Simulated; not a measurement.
Start of a relaxation of Ga(As,Sb) alloy cell Ga2AsSb (zinc blende start), prepared with a machine-learned potential:

```
CELL_PARAMETERS angstrom
      0.00000     5.98643     5.98643
      5.98643     0.00000     5.98643
      5.98239     5.98239     0.00405
ATOMIC_POSITIONS crystal
  Ga 0.99440 0.99440 0.01679
  Ga 0.00610 0.00610 0.48169
  Ga 0.99440 0.49440 0.01679
  Ga 0.00610 0.50610 0.48169
  Ga 0.49440 0.99440 0.01679
  Ga 0.50610 0.00610 0.48169
  Ga 0.49440 0.49440 0.01679
  Ga 0.50610 0.50610 0.48169
  As 0.12615 0.12615 0.12154
  Sb 0.12334 0.12334 0.62999
  As 0.12615 0.62615 0.12154
  Sb 0.12334 0.62334 0.62999
  As 0.62615 0.12615 0.12154
  Sb 0.62334 0.12334 0.62999
  As 0.62615 0.62615 0.12154
  Sb 0.62334 0.62334 0.62999
```

The numbers are results of PBE (plane waves to 420 eV, PAW), not measurements. Scalar-relativistic, without spin–orbit coupling. Its k-point mesh 4×4×4, Fermi–Dirac width 0.01 eV.

Held fixed: nothing of the cell; free forces relaxed under 0.03 eV/Å.

Question: What does it relax into, and how much energy is released?

Answer: The energy falls by 0.047 eV, and the end has space group R3m, which the start had and the run cannot lower.

```
CELL_PARAMETERS angstrom
      0.00000     5.98724     5.98724
      5.98724     0.00000     5.98724
      5.98950     5.98950    -0.00226
ATOMIC_POSITIONS crystal
  Ga 0.99520 0.99520 0.01439
  Ga 0.00504 0.00504 0.48489
  Ga 0.99520 0.49520 0.01439
  Ga 0.00504 0.50504 0.48489
  Ga 0.49520 0.99520 0.01439
  Ga 0.50504 0.00504 0.48489
  Ga 0.49520 0.49520 0.01439
  Ga 0.50504 0.50504 0.48489
  As 0.12488 0.12488 0.12537
  Sb 0.12488 0.12488 0.62536
  As 0.12488 0.62488 0.12537
  Sb 0.12488 0.62488 0.62536
  As 0.62488 0.12488 0.12537
  Sb 0.62488 0.12488 0.62536
  As 0.62488 0.62488 0.12537
  Sb 0.62488 0.62488 0.62536
```
